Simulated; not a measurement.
Functionals compared on a F vacancy (middle of the slab) in a 2x2 cell of the 1x1 (111) surface of fluorite (cut with top plane F), in the program (plane waves, PAW). The structure was relaxed with PBE; the other rows are single points on it, each with its references at the same level. Formation energies count the removed F as half a F2 molecule. Cutoff 420 eV (500 eV for r2SCAN). The points keep PBE's geometry, so the relaxation of a polaron and the settling of charge on one site are left out. All three functionals used the k-mesh 3x3x1 for this slab.

Slab: 35 atoms, 8.0 Å thick at the start (thin: gaps and levels are the slab's own); k 3x3x1, smearing 0.01 eV, dipole-corrected; 8 atoms held, the rest relaxed; held to the start's symmetry, so lower structures may exist; spin-polarised from one start with parallel moments (other orders not tried), ending with about 1.0 μB a cell; orders that need a larger cell were not tried, no spin-orbit, no U. These notes are the PBE run's. r2SCAN: The program's check for a lower electronic state was not made. HSE06: The program's check for a lower electronic state was not made.

```json
[
 {"functional": "PBE", "formation energy (eV)": "6.52", "gap of the slab on its k-mesh (eV)": "0.71", "highest filled level below the top vacuum level (eV)": "2.58", "magnetic moment of the cell (μB)": "1.00"},
 {"functional": "r2SCAN", "formation energy (eV)": "6.99", "gap of the slab on its k-mesh (eV)": "1.13", "highest filled level below the top vacuum level (eV)": "2.67", "magnetic moment of the cell (μB)": "1.00"},
 {"functional": "HSE06", "formation energy (eV)": "6.83", "gap of the slab on its k-mesh (eV)": "1.48", "highest filled level below the top vacuum level (eV)": "2.87", "magnetic moment of the cell (μB)": "1.00"}
]
```

The program is a code for electronic structure.
